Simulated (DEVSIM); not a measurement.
## Schottky contact on n-type GaP

System: Schottky contact on n-type GaP, at 300 K.

```tsv
layer (left to right)	material	thickness (μm)	Nd (cm⁻³)	τn (s)	τp (s)
1	GaP	4.00	2.3e16	3.3e-7	3.3e-7
```

Left contact: Schottky, work function 5.09 eV, emission velocity 4.2e6 cm/s. Right contact: ohmic. Voltage is applied to the left contact. Recombination: SRH at mid-gap, radiative. Mobility is μmin + (μ − μmin)/(1 + (N/Nref)^α).

This is a model device: material constants are rounded textbook-type values typed into the input, and sizes, dopings and lifetimes were drawn at random. Values at 300 K.

```
parameter         GaP
-------------  ------
gap (eV)         2.26
affinity (eV)     3.8
permittivity     11.1
Nc (cm⁻³)      1.8e19
Nv (cm⁻³)      1.9e19
μn (cm²/Vs)       250
μp (cm²/Vs)       150
μn,min             10
μp,min             10
Nref,n         4.4e18
Nref,p           1e18
αn                0.8
αp               0.85
B (cm³/s)       1e-13
```

Simulated with DEVSIM: 1D drift-diffusion, Boltzmann statistics, complete ionisation; no tunnelling, impact ionisation, image-force lowering or self-heating. Metal contacts follow the ideal Schottky-Mott rule: no Fermi-level pinning, no interface dipoles.

| Quantity | Value |
|---|---|
| Potential step across the device at zero bias | 1.118 V |
| Largest field in the device at zero bias | 90000 V/cm |
| Dark forward voltage at 1 A/cm² | 0.879 V |
| Dark forward voltage at 100 A/cm² | 1.047 V |

Dark forward current:

| V (V) | J (A/cm²) |
|---|---|
| 0.05 | 1.3e-14 |
| 0.20 | 4.9e-12 |
| 0.35 | 1.6e-9 |
| 0.50 | 5.1e-7 |
| 0.65 | 0.00016 |
| 0.80 | 0.051 |
| 0.95 | 12 |
| 1.10 | 180 |
| 1.25 | 470 |
| 1.40 | 770 |
| 1.55 | 1100 |
| 1.70 | 1400 |
| 1.85 | 1700 |
| 2.00 | 2100 |

Small-signal capacitance in reverse bias (quasi-static):

```tsv
V (V)	C (nF/cm²)
-0.2	37.4
-0.5	33.7
-1	29.4
-1.5	26.4
-2	24.2
-3	21.0
-4	18.9
-5	17.2
-6.5	15.4
-8	14.1
-10	12.8
```
